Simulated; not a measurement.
Results of PBE (PAW) for antiferromagnetic (type II) rock-salt FeO.

Run with plane-wave cutoff 500 eV, 16×16×16 k mesh, Fermi–Dirac smearing 0.05 eV, spin-polarised with opposed moments, scalar-relativistic PAW data made under PBE.

Cell (relaxed at this level):

```
CELL_PARAMETERS angstrom
      4.50370     2.47747     2.47747
      2.47747     4.50370     2.47747
      2.47747     2.47747     4.50370
ATOMIC_POSITIONS crystal
  Fe 0.00000 0.00000 0.00000
  Fe 0.50000 0.50000 0.50000
  O  0.25000 0.25000 0.25000
  O  0.75000 0.75000 0.75000
```

Q: Predict the magnetic moment (largest site, within a sphere).

A: 
* **magnetic moment (largest site, within a sphere)**: 3.27 μB

The run finds no gap.

Moments are spin moments.

Static lattice: no zero-point or thermal effects.

The program is a code for electronic structure.
